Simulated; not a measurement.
# Pressure series in NaI

Start from NaI in the rock salt structure (space group Fm-3m, No. 225; a = 6.4601 Å).

Cell and atoms are relaxed at each pressure.

All numbers come from Kohn–Sham DFT with the r2SCAN functional, run with PAW and 500 eV plane waves, without spin-orbit coupling.

Computed cases, in order: pressure −2 GPa; pressure −1 GPa; 0 GPa (base); pressure 3 GPa; pressure 7 GPa; pressure 15 GPa; pressure 30 GPa; pressure 50 GPa; pressure 75 GPa; pressure 100 GPa.

**Question.** Between which two neighbouring cases does the gap turn between direct and indirect?

**Answer.** Between pressure 7 GPa (5.34 eV, direct at Γ) and pressure 15 GPa (5.06 eV, indirect, Γ → X). The whole series: pressure −2 GPa: 3.98 eV, direct at Γ; pressure −1 GPa: 4.25 eV, direct at Γ; 0 GPa (base): 4.45 eV, direct at Γ; pressure 3 GPa: 4.89 eV, direct at Γ; pressure 7 GPa: 5.34 eV, direct at Γ; pressure 15 GPa: 5.06 eV, indirect, Γ → X; pressure 30 GPa: 4.39 eV, indirect, Γ → X; pressure 50 GPa: 3.68 eV, indirect, Γ → X; pressure 75 GPa: 2.94 eV, indirect, Γ → X; pressure 100 GPa: 2.29 eV, indirect, Γ → X.

Spin-orbit coupling, missing from the scalar runs, can matter with I. Load acts through the strain it causes; cell and atoms are relaxed under it. Stability against distortions was not tested. Competing high-pressure phases were not computed.
